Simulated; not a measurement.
The reference is KZnF3 in the cubic perovskite structure (space group Pm-3m, No. 221; a = 4.127 Å). Axes: x, y, z lie along the cube axes.

All numbers come from Kohn–Sham DFT with the PBE functional, run with PAW and 420 eV plane waves, without spin-orbit coupling.

Strains are applied to the cell and any free atomic positions relax.

One change was made to it. Results:

```csv
quantity,base,after
smallest direct gap,5.22 eV,5.07 eV
"pressure (mean of the normal stresses, compression positive)",0.01 GPa,-1.16 GPa
```

Q: Which change produced these results?
A) uniaxial strain ε_zz = +1.20 %
B) uniaxial strain ε_zz = +0.60 %
C) uniaxial strain ε_zz = +3.00 %
D) uniaxial strain ε_zz = +1.80 %
E) uniaxial strain ε_zz = +2.40 %

A: D, uniaxial strain ε_zz = +1.80 %. For comparison, the smallest direct gap in the other runs: uniaxial strain ε_zz = +2.40 % gives 5.02 eV; uniaxial strain ε_zz = +3.00 % gives 4.97 eV; uniaxial strain ε_zz = +1.20 % gives 5.13 eV; uniaxial strain ε_zz = +0.60 % gives 5.18 eV.

Stability against distortions was not tested. Many cubic perovskites are stable only at high temperature; tilts and polar distortions were not tested.
